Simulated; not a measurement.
Subject: the energy of one form of TaS2 over another. The value is E(A) − E(B), in meV per atom.

A: TaS2 (P6₃/mmc), 6 atoms in the cell; this is a structure built by hand that this text hasn't matched to a measured one; metallic (partly filled levels) with PBE, k-point mesh 12×12×4 on the run's own vectors.
```
CELL_PARAMETERS angstrom
      3.30158     0.00000     0.00000
     -1.65079     2.85925     0.00000
      0.00000     0.00000    12.03954
ATOMIC_POSITIONS crystal
  Ta 0.33333 0.66667 0.25000
  S  0.66667 0.33333 0.38012
  S  0.66667 0.33333 0.11988
  Ta 0.66667 0.33333 0.75000
  S  0.33333 0.66667 0.88012
  S  0.33333 0.66667 0.61988
```

B: TaS2 (P6₃/mmc), 6 atoms in the cell; metallic (partly filled levels) with PBE, k-point mesh 12×12×4 on the run's own vectors.
```xyz
6
Lattice="3.3008 0.0000 0.0000 -1.6504 2.8585 0.0000 0.0000 0.0000 11.7416" Properties=species:S:1:pos:R:3 pbc="T T T"
Ta     0.0000     0.0000     2.9354
S      0.0000     1.9057     4.5015
S      0.0000     1.9057     1.3693
Ta     0.0000     0.0000     8.8062
S      1.6504     0.9528    10.3723
S      1.6504     0.9528     7.2401
```

All numbers come from an electronic-structure code, plane waves with PAW, its PAW set soft_1, cutoff 420 eV. The structures are at rest with PBE+D3(BJ); other levels are single points on them. Neutral cells; Fermi-Dirac smearing of at most 0.05 eV in the solids, energies taken to zero width. The lattices are those relaxed with PBE+D3(BJ), so at other levels the solids can be strained, which adds to the spread. A dispersion term (D3(BJ), or D4 for r2SCAN) was computed beside these levels and is taken off wherever the name lacks it. Space groups of crystals are read within 0.01 Å. Static lattices, no vibrational contributions. No structure search was made; lower ones may exist. Spin-orbit coupling is left out.

What value does PBE+D3(BJ) give?

8 meV/atom for A less B, so TaS2 (P6₃/mmc) (B) lies lower.

What do the other levels give, and how wide is the spread?


| Functional | value (meV/atom) | less PBE+D3(BJ) |
|---|---|---|
| PBE | -4 | -12 |

The levels shown span 12 meV/atom, from PBE (-4) to PBE+D3(BJ) (8).
